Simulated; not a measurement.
# Effective masses and thermopower of MoS₂ (R3m)

```
CELL_PARAMETERS angstrom
      1.55784     0.89942     5.78523
     -1.55784     0.89942     5.78523
      0.00000    -1.79884     5.78523
ATOMIC_POSITIONS crystal
  Mo 0.99973 0.99973 0.99973
  S  0.42298 0.42298 0.42298
  S  0.24330 0.24330 0.24330
```

Method: PBEsol+D3BJ, rigid bands (plane waves, PAW, scalar-relativistic). Cell: cell and atoms relaxed with PBEsol+d3bj.

| Item | Value |
|---|---|
| band gap | 0.50 eV |
| electron conductivity mass (300 K, dilute) | 0.66 (x), 0.66 (y), 0.44 (z) mₑ |
| effective density of states N_c (300 K) | 6.1e19 cm⁻³ |
| density-of-states mass, electrons | 1.80 mₑ |
| Seebeck coefficient, n-type 1e19 cm⁻³, 300 K | -375 μV/K |
| best n-type power factor at 300 K for τ = 10 fs (best axis; densities from 1e16 to 1e21 cm⁻³ tried, whether or not they can be reached) | 23 μW/(cm·K²) at 3e20 cm⁻³ |

Rigid bands; masses and Seebeck coefficients take one relaxation time τ for all states and one kind of carrier; polarons and phonon drag are left out. Spin-orbit coupling is left out. Geometry: cell and atoms relaxed with PBEsol+D3(BJ).

MoS2 (R3m) is not the form stable at room temperature and pressure; it is a metastable, high-pressure, high- or low-temperature or hypothetical form. PBEsol with a dispersion correction tends to overbind, so the cell can be several per cent short, in bad cases over ten, which usually narrows a gap: MoS2 (R3m).
